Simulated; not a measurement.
Unnamed-code run on SrP2Ru2 (I4/mmm, 5 atoms in the cell): self-consistent single point.

Level of theory: LDA (PW92), PAW files made with PBE (plane waves; the unnamed code).

```
Sr(PRu)2
1.0
   -2.01529     2.01529     5.69227
    2.01529    -2.01529     5.69227
    2.01529     2.01529    -5.69227
Sr P Ru
1 2 2
Direct
  0.00000   0.00000   0.00000
  0.65076   0.65076   0.00000
  0.34924   0.34924   0.00000
  0.25000   0.75000   0.50000
  0.75000   0.25000   0.50000
```

Reference input (self-consistent single point, DFT, PBEsol, plane waves, PAW files made with PBE): kpoints.mp_grid.grid = 7 7 7; hamiltonian.xc = pbesol; hamiltonian.pseudopotentials = {kind: paw} (the program's default PAW files); scf.occupations.method = gaussian; scf.occupations.width = 0.0073 Ry. This run's input differs from it in these lines:

Unnamed-code input:
```diff
@@ -16,3 +16,3 @@
 hamiltonian:
-  xc: pbesol
+  xc: lda
   pseudopotentials:
```

Log, with long lists cut:

```
SCF iter   1: F=—  HF=-16423.624580 eV  |F-HF|=—  |Δ(HF+E_count)|=         —  Δρ=1.47e-1  dr2=4.33e1  ethr=3.10e-3  ⟨swp⟩=9.4  Hψ=7173  notcnv=0
all-band conjugate gradients solve this SCF's bands
preconditioner: auto → Kerker (q_TF=auto, 2.479 Å⁻¹)
SCF iter   2: F=—  HF=-16418.666945 eV  |F-HF|=—  |Δ(HF+E_count)|=    4.96e0  Δρ=5.42e-2  dr2=5.92e0  ethr=3.10e-3  ⟨swp⟩=3.8  Hψ=3003  notcnv=0  defer=41
   [... lines left out ...]
SCF iter   7: F=—  HF=-16417.759178 eV  |F-HF|=—  |Δ(HF+E_count)|=   6.70e-5  Δρ=7.50e-5  dr2=1.84e-5  ethr=5.73e-7  ⟨swp⟩=2.1  Hψ=1772  notcnv=0  defer=55
SCF iter   8: F=—  HF=-16417.759167 eV  |F-HF|=—  |Δ(HF+E_count)|=   1.14e-5  Δρ=3.02e-5  dr2=2.74e-6  ethr=3.54e-8  ⟨swp⟩=2.4  Hψ=1930  notcnv=0  defer=55
SCF iter   9: F=—  HF=-16417.759166 eV  |F-HF|=—  |Δ(HF+E_count)|=   3.46e-7  Δρ=6.30e-6  dr2=1.56e-7  ethr=5.27e-9  ⟨swp⟩=2.1  Hψ=1553  notcnv=0  defer=55
SCF iter  10: F=-16417.759166 eV  HF=-16417.759166 eV  |F-HF|=1.46e-9  |Δ(HF+E_count)|=   2.48e-8  Δρ=1.49e-6  dr2=2.90e-9  ethr=1.92e-10  ⟨swp⟩=15.1  Hψ=7044  notcnv=0
SCF 1 converged in 10 iterations: F = -16417.759166 eV  dr2 = 2.90e-9
Free energy (F): -16417.759166 eV
Internal energy: -16417.750860 eV  (E = F + TS)
E sigma→0 (E₀):  -16417.755013 eV
Entropy (-TS):   -0.008306 eV (-1.661 meV/atom)
Fermi energy:    13.045253 eV
--- Forces (eV/Å), atoms counted from 1 ---
  atom   1  Sr     0.00000000     0.00000000    -0.00000000
  atom   2  P      0.00000000     0.00000000     0.12496597
  atom   3  P      0.00000000     0.00000000    -0.12496597
  atom   4  Ru     0.00000000     0.00000000     0.00000000
  atom   5  Ru     0.00000000     0.00000000     0.00000000
--- Stress (GPa, compression-positive) ---
       -5.706782       0.000000       0.000000
        0.000000      -5.706782       0.000000
       -0.000000      -0.000000      -5.290214
  P = ⅓ Tr σ = -5.5679 GPa (-55.679 kbar)
  The stress holds the Pulay correction. Without it, at fixed plane waves, as pw.x and ABINIT print it: P = -5.6681 GPa
```

The run converged in 10 iterations. Against the reference run the pressure goes from -2.55 to -5.57 GPa and the force on P reverses its direction: along z, on atom 2, it goes from -0.086 to +0.125 eV/Å.

The starting cell comes from a database of computed structures (which also holds hypothetical and non-ambient phases and stackings), without a prior relaxation at this level. Spin polarisation is off. With a pressure of about -6 GPa the cell is away from its equilibrium volume at this level. The unnamed code's pressure includes its estimate of the finite-basis (Pulay) stress.
